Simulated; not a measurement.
Start from PbI2 in the CdI2 type structure (space group P-3m1, No. 164; a = 4.4389 Å, c = 6.7413 Å; layered). Axes: x lies along a and z along c of the hexagonal cell.

It is then changed as follows: uniaxial strain ε_zz = +4.71 %, all other strain components held at zero, atoms relaxed at fixed cell.

Levels (PAW): PBEsol-D3(BJ) (420 eV, without spin-orbit coupling); r2SCAN (500 eV, without spin-orbit coupling); HSE06 (420 eV, no spin-orbit coupling).

At the geometry relaxed with PBEsol-D3(BJ), these levels gave the following band gaps, in shuffled order: (a) 2.61 eV, (b) 2.88 eV, (c) 2.10 eV.

**Question.** Match each gap to its level.

**Answer.** (a) r2SCAN; (b) HSE06; (c) PBEsol-D3(BJ).

Single points use the geometry relaxed with PBEsol-D3(BJ). HSE06 was sampled on its mesh, a few special points and the semilocal edge points, so its gap is an upper bound. Spin-orbit coupling, missing from the scalar runs, can matter with I and Pb. Whether these cells are dynamically stable was not tested.
